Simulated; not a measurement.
SiO2 (model structure, started from the tetragonal ZrO2 type, P4₂/nmc, No. 137, 6 atoms in the cell; at each level it relaxed into separate layers stacked along c, with each Si bonded to four O, so that c hangs on the weak binding between layers; no dispersion correction was added): properties by level of theory

```csv
level (code),lattice parameter a (Å),lattice parameter c (Å),cohesive energy (eV/atom)
PBE,2.837,…,6.14
PBEsol,2.821,8.628,6.53
r²SCAN,…,…,6.22
```

**Question.** Fill in the missing entries.

**Answer.** 
- PBE, lattice parameter c (Å): 9.645
- r²SCAN, lattice parameter a (Å): 2.825
- r²SCAN, lattice parameter c (Å): 8.187

The program's density-functional and Hartree–Fock values are scalar-relativistic unless marked +SOC, with PAW data made under PBE.

Free atoms are spin-polarised, in the lowest state found; at levels without +SOC their spin–orbit coupling is left out.

Computed values are for the static lattice.

A model structure was made by putting elements into a prototype or built by hand; it is no filed structure, need not be a known phase, and can be a saddle point held by its symmetry.
